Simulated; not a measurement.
MgB₃N₃ (model structure, within 0.1 Å of P6₃22, No. 182, 14 atoms in the cell) was calculated with HSE06 (plane waves, PAW).

Settings: plane-wave cutoff 460 eV, 8×8×2 k mesh (along the axes of the cell as run), Fermi–Dirac smearing 0.05 eV, scalar-relativistic PAW data made under PBE.

Cell (relaxed with PBEsol):

Space group C2 (No. 5); a = 7.496 Å, b = 4.328 Å, c = 14.236 Å, α = γ = 90.00°, β = 90.15°

| atom | site | symmetry | x | y | z |
|---|---|---|---|---|---|
| B | 2a | 2 | 0.0000 | 0.0012 | 0.0000 |
| N | 2a | 2 | 0.0000 | 0.3346 | 0.0000 |
| N | 2b | 2 | 0.5000 | 0.5011 | 0.5000 |
| B | 2b | 2 | 0.5000 | 0.8344 | 0.5000 |
| B | 4c | 1 | 0.3333 | 0.0013 | 0.0000 |
| N | 4c | 1 | 0.3333 | 0.3346 | 0.0000 |
| N | 4c | 1 | 0.3333 | 0.0011 | 0.5000 |
| B | 4c | 1 | 0.3333 | 0.3344 | 0.5000 |
| Mg | 4c | 1 | 0.1666 | 0.1680 | 0.7502 |
(The calculation used a cell of 14 atoms; values per cell refer to that cell.)

Task: What does this level give for the band gap, smallest direct gap on the k points sampled and Γ–Γ gap?

Result: 
* **band gap**: 0.89 eV (on the SCF k mesh) (indirect)
* **smallest direct gap on the k points sampled**: 1.27 eV
* **Γ–Γ gap**: 3.84 eV

Note: PBE has no gap here, and a hybrid on a coarse mesh can open a false one; cell and atoms aren't relaxed at this level (pressure -0.8 GPa); the cell has widely spaced layers and the level no dispersion term, so their spacing and the moduli can rest on weak binding.

The result took very roughly 28 core-minutes.

A model structure was made by putting elements into a prototype or built by hand; it is no filed structure, need not be a known phase, and can be a saddle point held by its symmetry.

The program is a first-principles code.
